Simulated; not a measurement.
**YN: energy against strain**

YN (rock salt, Fm-3m, 13.996 Å³/atom at rest, cube axes along x, y and z) under a strain ε along a cube axis (axis z), the other axes held. LDA in a plane-wave DFT program (PAW, default set), 420 eV, 12×12×12 Γ-centred mesh, Fermi-Dirac smearing 0.05 eV; ions are relaxed within the symmetry of each cell.

Here s stands for strain and y for E less E0.

| strain (%) | E less E0 (meV/atom) |
|---|---|
| -1.50 | 3.94 |
| -1.00 | 1.73 |
| -0.50 | 0.44 |
| 0.00 | 0.00 |
| 0.50 | 0.41 |
| 1.00 | 1.58 |
| 1.50 | 3.48 |
| 3.00 | ? |

Taking a parabola for y over the 7 complete rows: Least squares gives y = 0.009 - 0.1221·s + 1.6452·s². Residuals (row less fit): 0.046, -0.046, -0.041, -0.009, 0.051, 0.048, -0.048; standard error 0.057 (degrees of freedom: 4). Twice the quadratic coefficient over the volume, 2 × 1.6452 meV × 10⁴ × 0.1602 / 13.996 Å³, is the elastic constant C11 = 377 ± 6 GPa.

Q: Estimate the missing y (s = 3.00); what did the run itself give?

A: y = 0.009 - 0.1221 × 3.0 + 1.6452 × 3.0² = 14.450 meV/atom. The calculation gives 13.08 meV/atom, 1.370 meV/atom below the prediction (10.5 % of the range of y in the table). The row lies outside the fitted rows, so this is an extrapolation. From the scatter of the fitted rows alone, a prediction at this place has a standard error of 0.220 meV/atom, so the miss is 6.2 times that.

One order more, fitted to all 13 runs of the series, follows each within 0.02, so the miss is the next term of a smooth law. This level leaves no gap over 0.05 eV at strain -1.50, -1.00, -0.50, 0.00, 0.50, 1.00, 1.50, 3.00, where the mesh may be coarse. Rows are the converged runs of the series near zero and its far end; series whose fitted rows scatter by over a few per cent of the range, as at a crossing or softening among them, aren't shown in this form. Most that stay on the fit to the last digits aren't either.
